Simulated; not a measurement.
# TiO2, response to strain

The reference is TiO$_{2}$ in the rutile structure (space group P4_2/mnm, No. 136; a = 4.548 Å, c = 2.917 Å).

Strains are applied to the cell and any free atomic positions relax.

Computed with LDA (plane waves to 420 eV, PAW, spin-orbit coupling left out).

Candidates:
(a) isotropic strain −2.40 %
(b) isotropic strain −1.20 %
(c) isotropic strain −1.80 %
(d) isotropic strain −0.60 %

Notes on the quantities. energy relative to the base: free energy F.

Task: Order them by energy relative to the base, lowest first.

Result: (d) isotropic strain −0.60 % (+2.6 meV/atom), (b) isotropic strain −1.20 % (+11 meV/atom), (c) isotropic strain −1.80 % (+24 meV/atom), (a) isotropic strain −2.40 % (+44 meV/atom)

No phonon test of stability was made. The final runs are not spin-polarised.

The program is a code for electronic structure.
